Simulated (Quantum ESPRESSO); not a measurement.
Input and output of a relaxation of the atoms for HgF (I4mm, 4 atoms in the cell) (Quantum ESPRESSO).

Method of the run: LDA (PZ), GBRV 1.5 ultrasoft (LDA) pseudopotentials (plane waves; Quantum ESPRESSO 7.5).

Input as run:

```fortran
&control
 calculation = 'relax',
 prefix = 'scf',
 outdir = './tmp/',
 pseudo_dir = './',
 forc_conv_thr = 7.8e-04,
/
&system
 ibrav = 0,
 celldm(1) = 11.55953708,
 nat = 4,
 ntyp = 2,
 ecutwfc = 40,
 ecutrho = 200,
 occupations = 'fixed',
 nbnd = 23,
/
&electrons
 conv_thr = 1.0d-10,
 mixing_beta = 0.3,
/
&ions
/
ATOMIC_SPECIES
Hg   200.5920  hg_lda_v1.uspp.F.UPF
F     18.9984  f_lda_v1.4.uspp.F.UPF
CELL_PARAMETERS alat
  -0.29997547     0.29997547     0.90555477
   0.29997547    -0.29997547     0.90555477
   0.29997547     0.29997547    -0.90555477
ATOMIC_POSITIONS angstrom
Hg    0.00000000    0.00000000    9.94927985
Hg    0.00000000    0.00000000    1.27936089
F     0.00000000    0.00000000    7.62376336
F     0.00000000    0.00000000    3.45487264
K_POINTS automatic
4 4 4  0 0 0
```

Output (repeated stretches shortened):

```
     Self-consistent Calculation

     iteration #  1     ecut=    40.00 Ry     beta= 0.30

     total energy              =    -312.04188555 Ry
     estimated scf accuracy    <       0.58423049 Ry

     iteration #  2     ecut=    40.00 Ry     beta= 0.30

     total energy              =    -312.14437528 Ry
     estimated scf accuracy    <       0.03699665 Ry

     iteration #  3     ecut=    40.00 Ry     beta= 0.30

     total energy              =    -312.13916201 Ry
     estimated scf accuracy    <       0.01458989 Ry

   [... 9 blocks of this kind left out ...]

     iteration # 13     ecut=    40.00 Ry     beta= 0.30

     total energy              =    -312.14074427 Ry
     estimated scf accuracy    <          5.1E-10 Ry

     iteration # 14     ecut=    40.00 Ry     beta= 0.30
     End of self-consistent calculation

     highest occupied, lowest unoccupied level (ev):     4.6624    6.3880

!    total energy              =    -312.14074427 Ry
     estimated scf accuracy    <          6.4E-12 Ry

     convergence has been achieved in  14 iterations

     Forces acting on atoms (cartesian axes, Ry/au):

     atom    1 type  1   force =     0.00000000    0.00000000   -0.11852622
     atom    2 type  1   force =     0.00000000    0.00000000    0.09930980
     atom    3 type  2   force =     0.00000000    0.00000000    0.03044401
     atom    4 type  2   force =     0.00000000    0.00000000   -0.01122759

     Total force =     0.157999     Total SCF correction =     0.000006

     BFGS Geometry Optimization
     Energy error            =      2.5E-02 Ry
     Gradient error          =      1.2E-01 Ry/Bohr

   [... lines left out ...]
     highest occupied, lowest unoccupied level (ev):     4.9440    6.5925
!    total energy              =    -312.15925320 Ry
     Total force =     0.000802     Total SCF correction =     0.000002
     bfgs converged in  10 scf cycles and   9 bfgs steps
     Final energy             =    -312.1592531964 Ry
   [... lines left out ...]

     File ./tmp/scf.bfgs deleted, as requested
Begin final coordinates

ATOMIC_POSITIONS (angstrom)
Hg               0.0000000000        0.0000000000        9.8435900574
Hg               0.0000000000        0.0000000000        1.3100364030
F               -0.0000000000       -0.0000000000        7.7213320204
F                0.0000000000        0.0000000000        3.4323182592
End final coordinates

   JOB DONE.
```

The run converged.  The full log also holds: “c_bands:  1 eigenvalues not converged”.

Summary of the result:
* **Free energy E − TS**: -4247.1430 eV
* **Top of the valence band (on the code's own zero)**: 4.94 eV
* **Gap on the k-point mesh**: 1.65 eV
* **Largest force (vector length)**: 0.015 eV/Å
* **Relaxation steps**: 9

The starting cell comes from a database of computed structures (which also holds hypothetical and non-ambient phases and stackings), without a prior relaxation at this level. Its lattice was rescaled by up to half a per cent. For this run, on top of that: one atom moved by 0.15 angstrom. Spin-orbit coupling is off. The relaxation keeps the symmetry of its start, so its end need not be a minimum.

Cost on one core of a shared machine: roughly 2 min.
